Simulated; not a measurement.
The reference is CsPbCl$_{3}$ in the cubic perovskite structure (space group Pm-3m, No. 221; a = 5.736 Å). Axes: x, y, z lie along the cube axes.

The values are results of PBE, spin-orbit coupling left out, not measurements.

Strains are applied to the cell and any free atomic positions relax; under biaxial strain the out-of-plane vector relaxes too.

One change was made to it. Results:

```json
[
 {"quantity": "pressure (mean of the normal stresses, compression positive)", "base": "0.00 GPa", "after": "-0.21 GPa"},
 {"quantity": "hole mass", "base": "0.22 mₑ (at R)", "after": "0.22 mₑ out of plane, 0.23 mₑ in plane (at R)"}
]
```

Task: Which change produced these results?
(A) biaxial strain +3.00 %, plane normal [001], relaxed out of plane
(B) biaxial strain +0.60 %, plane normal [001], relaxed out of plane
(C) biaxial strain +2.40 %, plane normal [001], relaxed out of plane
(D) biaxial strain +1.80 %, plane normal [001], relaxed out of plane

Result: B, biaxial strain +0.60 %, plane normal [001], relaxed out of plane. For comparison, the pressure in the other runs: biaxial strain +3.00 %, plane normal [001], relaxed out of plane gives -0.90 GPa; biaxial strain +2.40 %, plane normal [001], relaxed out of plane gives -0.75 GPa; biaxial strain +1.80 %, plane normal [001], relaxed out of plane gives -0.58 GPa.

Spin-orbit coupling, missing from the scalar runs, can matter with Pb. The levels and masses belong to the bands next to the band gap. Masses are band curvatures over ±0.01 Å⁻¹ around the edge. Whether these cells are dynamically stable was not tested. Many cubic perovskites are stable only at high temperature; tilts and polar distortions were not tested. This is not the structure that CsPbCl3 has at room temperature and ambient pressure.
